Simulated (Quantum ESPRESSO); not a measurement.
Troubleshooting Quantum ESPRESSO: a failed run on TlIn (R-3m, 2 atoms in the cell). The aim is a self-consistent single point with DFT, PBEsol, plane waves, GBRV 1.5 ultrasoft (PBESOL) pseudopotentials.

Cell that was meant: a = 5.8247 Å, b = 5.8247 Å, c = 5.8247 Å, α = 33.54°, β = 33.54°, γ = 33.54°.

Part of the input:

```fortran
  ibrav = 0
  celldm(1) = 11.00700231
ATOMIC_SPECIES
Tl   204.3800  tl_pbesol_v1.2.uspp.F.UPF
In   114.8180  in_pbesol_v1.4.uspp.F.UPF
CELL_PARAMETERS {bohr}
   0.28856627     0.16660382     0.94285348
  -0.28856627     0.16660382     0.94285348
   0.00000000    -0.33320763     0.94285348
```

Output (repeated stretches shortened):

```
 %%%%%%%%%%%%%%%%%%%%%%%%%%%%%%%%%%%%%%%%%%%%%%%%%%%%%%%%%%%%%%%%%%%%%%%%%%%%%%
     Error in routine cell_base_init (1):
     lattice parameter specified twice
 %%%%%%%%%%%%%%%%%%%%%%%%%%%%%%%%%%%%%%%%%%%%%%%%%%%%%%%%%%%%%%%%%%%%%%%%%%%%%%

     stopping ...
```

### Question
Read the log: what does the program object to, and what is the fix?

### Answer
The fault is the cell or its scale given twice. Two definitions of the lattice conflict. celldm(1) sets the length scale, and {bohr} sets it again. The vectors are written in units of celldm(1), so keep that line and label them {alat}. Dropping celldm(1) and keeping {bohr} would define a far too small cell. The program stopped before any SCF iteration.

An input that runs soundly differs in these lines (not the only fix; some lines may just follow from the change or write a value another way):
```diff
-CELL_PARAMETERS {bohr}
+CELL_PARAMETERS {alat}
```

With that input, the run converged in 12 iterations: free energy E − TS -3780.9072 eV; Fermi level (on the code's own zero) 10.61 eV; pressure -1.20 GPa (DFT, PBEsol, plane waves, GBRV 1.5 ultrasoft (PBESOL) pseudopotentials).

On the sound input: the starting cell comes from a database of computed structures (which also holds hypothetical and non-ambient phases and stackings), without a prior relaxation at this level. Its lattice was rescaled by a random factor within 2.5 % of one.
